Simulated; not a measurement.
**wurtzite ZnO: the defect Li_Zn**

Level of theory: PBE, PAW (plane waves to 420 eV). A supercell of 192 sites (4×2×3 repeats of a cell of 8 atoms) was used; the energies come from a 2×2×2 shifted sampling of its zone. Site at the start: the Zn site. Charged cells carry a point-charge image correction with potential alignment at far atoms. Dielectric constants: PBE linear response of the host. Host gap at this level: 0.74 eV. These values are not converged in cell size to better than tenths of an eV. The semilocal functional narrows the gap, so deep levels can fall outside it. Spin–orbit coupling is left out. Each state is the lowest found from its start.

Formation energies E_f are given with the Fermi level at the valence-band maximum. Chemical conditions: O-rich (Δμ(Zn) = -2.85 eV, Δμ(Li) = -2.82 eV, bounded by Li2O2 (P6_3/mmc); only phases computed here count, gases as isolated molecules at 0 K); Zn-rich (Δμ(Zn) = 0.00 eV, Δμ(Li) = -1.34 eV, bounded by Li2O (Fm-3m); only phases computed here count, gases as isolated molecules at 0 K). Reference phases: Li: bcc Li, Zn: hcp Zn.

Charges with a result: +1, 0, −1. Others weren't obtained, and one of them could lie lower, also by skipping a charge.

| charge | moment (μB) | largest move off a lattice site (Å) | image correction with alignment (eV) | E_f, O-rich (eV) | E_f, Zn-rich (eV) |
|---|---|---|---|---|---|
| +1* | not spin-polarised | 0.05 | – | – | – |
| 0* | quenched | 0.05 | – | – | – |
| −1 | not spin-polarised | 0.06 | 0.20 | 0.48 | 1.84 |

* At this level the carrier isn't localised at the defect: at charge +1 holes occupy the valence band; at charge 0 holes occupy the valence band. This cell gives such a state no level. It doesn't show that Li_Zn is a shallow acceptor: PBE spreads holes out too readily, while the hole of neutral Li_Zn in real ZnO localises on a neighbouring oxygen and the acceptor is deep.

Starting moments that weren't kept: charge 0 began with 1 μB and ended with 0.0.

Flagged in the runs: a host whose relaxation on this sampling wasn't shown to rest.
